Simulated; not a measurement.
Unnamed-code run on a (001) slab of Cd (cut from a parent of space group no. 194; 4 atoms in the cell): self-consistent single point.

Computed with PBE (plane waves, PAW; the unnamed code).

```yaml
crystal:
  lattice:
    - [2.97106, 0.00000, 0.00000]
    - [-1.48553, 2.57301, 0.00000]
    - [0.00000, 0.00000, 22.40472]
  atoms:
    - { symbol: Cd, position: [0.66667, 0.33333, 0.43748] }
    - { symbol: Cd, position: [0.33333, 0.66667, 0.31243] }
    - { symbol: Cd, position: [0.66667, 0.33333, 0.68757] }
    - { symbol: Cd, position: [0.33333, 0.66667, 0.56252] }
```

Reference input (self-consistent single point, DFT, PBE, plane waves, default PAW files): basis.ecutwfc = 30.9 Ry; kpoints.mp_grid.grid = 12 12 1; hamiltonian.xc = pbe; hamiltonian.pseudopotentials = {kind: paw} (the program's default PAW files); scf.occupations.method = gaussian; scf.occupations.width = 0.0073 Ry. This run's input differs from it in these lines:

Unnamed-code input:
```diff
@@ -14,3 +14,3 @@
   mp_grid:
-    grid: [12, 12, 1]
+    grid: [17, 17, 1]
 hamiltonian:
```

Output, abridged:

```
SCF iter   1: F=—  HF=-33017.612048 eV  |F-HF|=—  |Δ(HF+E_count)|=         —  Δρ=1.43e-3  dr2=1.30e-2  ethr=1.77e-3  ⟨swp⟩=9.2  Hψ=6730  notcnv=0  defer=14
all-band conjugate gradients solve this SCF's bands
preconditioner: auto → LDOS
SCF iter   2: F=—  HF=-33017.611301 eV  |F-HF|=—  |Δ(HF+E_count)|=   7.47e-4  Δρ=1.71e-3  dr2=7.67e-3  ethr=1.63e-5  ⟨swp⟩=2.9  Hψ=3594  notcnv=0  defer=47
SCF iter   3: F=—  HF=-33017.609743 eV  |F-HF|=—  |Δ(HF+E_count)|=   1.56e-3  Δρ=3.89e-4  dr2=4.33e-4  ethr=9.59e-6  ⟨swp⟩=2.1  Hψ=2391  notcnv=0  defer=47
SCF iter   4: F=—  HF=-33017.609672 eV  |F-HF|=—  |Δ(HF+E_count)|=   7.07e-5  Δρ=4.75e-5  dr2=6.08e-6  ethr=5.41e-7  ⟨swp⟩=2.0  Hψ=2251  notcnv=0  defer=47
SCF iter   5: F=—  HF=-33017.609706 eV  |F-HF|=—  |Δ(HF+E_count)|=   3.44e-5  Δρ=2.61e-5  dr2=1.56e-6  ethr=7.60e-9  ⟨swp⟩=2.5  Hψ=2948  notcnv=0  defer=47
SCF iter   6: F=-33017.609706 eV  HF=-33017.609706 eV  |F-HF|=2.57e-8  |Δ(HF+E_count)|=   2.53e-7  Δρ=5.11e-6  dr2=3.73e-8  ethr=1.25e-10  ⟨swp⟩=11.1  Hψ=7709  notcnv=0
SCF 1 converged in 6 iterations: F = -33017.609706 eV  dr2 = 3.73e-8
Free energy (F): -33017.609706 eV
Internal energy: -33017.605384 eV  (E = F + TS)
E sigma→0 (E₀):  -33017.607545 eV
Entropy (-TS):   -0.004323 eV (-1.081 meV/atom)
Fermi energy:    5.568080 eV
--- Forces (eV/Å), atoms counted from 1 ---
  atom   1  Cd     0.00000000    -0.00000000     0.04743351
  atom   2  Cd     0.00000000     0.00000000    -0.11685879
  atom   3  Cd     0.00000000    -0.00000000     0.11685879
  atom   4  Cd    -0.00000000     0.00000000    -0.04743351
--- Stress (GPa, compression-positive) ---
        0.940092       0.000000       0.000000
        0.000000       0.940092      -0.000000
       -0.000000      -0.000000       0.794262
  P = ⅓ Tr σ = 0.8915 GPa (8.915 kbar)
  The stress holds the Pulay correction. Without it, at fixed plane waves, as pw.x and ABINIT print it: P = 0.8582 GPa
```

The run converged in 6 iterations. Against the reference run the free energy hardly moves (within 1 meV/atom) and the largest force goes from 0.133 to 0.117 eV/Å.

The starting cell has typed, rounded lattice constants, without a prior relaxation at this level. The slab is cut from that crystal, and its faces are unrelaxed. Its lattice was rescaled by up to half a per cent.
